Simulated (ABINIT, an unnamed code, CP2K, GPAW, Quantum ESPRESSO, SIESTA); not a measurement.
## Code comparison for SnBi3 (I4/mmm, 4 atoms in the cell)

Self-consistent single point.

```yaml
crystal:
  lattice:
    - [-2.35058, 2.35058, 5.66404]
    - [2.35058, -2.35058, 5.66404]
    - [2.35058, 2.35058, -5.66404]
  atoms:
    - { symbol: Sn, position: [0.00000, 0.00000, 0.00000] }
    - { symbol: Bi, position: [0.50000, 0.50000, 0.00000] }
    - { symbol: Bi, position: [0.25000, 0.75000, 0.50000] }
    - { symbol: Bi, position: [0.75000, 0.25000, 0.50000] }
```

All programs got the same cell, k-point mesh and kind of occupations (in the unnamed code's words: kpoints.mp_grid.grid = 6 6 6; scf.occupations.method = fermi_dirac; scf.occupations.width = 0.0073 Ry); potentials, basis and cutoffs are each program's usual ones.

| code | model | pressure (GPa) | k-points | cutoff |
|---|---|---|---|---|
| GPAW | PBEsol, GPAW PAW datasets PBEsol (made by gpaw-setup) | -2.64 | 30 | 550 eV |
| ABINIT | PBEsol, norm-conserving pseudopotentials (PseudoDojo nc-sr-04 PBEsol standard) | -2.57 | 30 | 36 Ha |
| Quantum ESPRESSO | PBEsol, PseudoDojo standard norm-conserving (PBESOL) pseudopotentials | -2.57 | 30 | 75 Ry |
| unnamed code | PBEsol, PAW files made with PBE | -2.50 | 30 | default |
| SIESTA | GGA PBEsol, numerical atomic orbitals TZP, PseudoDojo PBEsol standard norm-conserving potentials (rewritten from UPF to PSML) | -2.75 | 132 | grid 350 Ry |
| CP2K | PBEsol, GPW, DZVP-MOLOPT-SR-GTH basis, GTH-PBE potentials (GTH_POTENTIALS) | 0.11 | 112 | grid 400 Ry |

The spread over the programs that give each value: pressure within 2.86 GPa.

The starting cell comes from a database of computed structures (which also holds hypothetical and non-ambient phases and stackings), without a prior relaxation at this level. On the unnamed code's run: Spin-orbit coupling is off.

Why do the programs differ, and what cannot be compared?

Differences of this kind can come from the potentials, where these differ, and from what each basis and cutoff leave unconverged. The valence holds different numbers of electrons (GPAW 59, ABINIT 59, Quantum ESPRESSO 59, the unnamed code 59, SIESTA 59, CP2K 19). The zero of total energies and Fermi levels follows the potentials and each program's conventions, so they are not compared here. SIESTA and CP2K use small atom-centred bases, whose incompleteness enters pressures, forces and empty levels differently from a plane-wave cutoff. The unnamed code's pressure is given at a fixed set of plane waves, as the other plane-wave codes print theirs. The unnamed code's smearing width was typed in Ry to four decimals, so it matches the others to a few per cent. The programs reduce the same mesh by symmetry to different extents, which changes the work and not the result. In the pressure, CP2K (by 2.69) lies more than 1 GPa from the median of the plane-wave programs.

Left out of this page: Elk and FLEUR (not drawn, or without a comparable value).

Keys are those of the unnamed code.
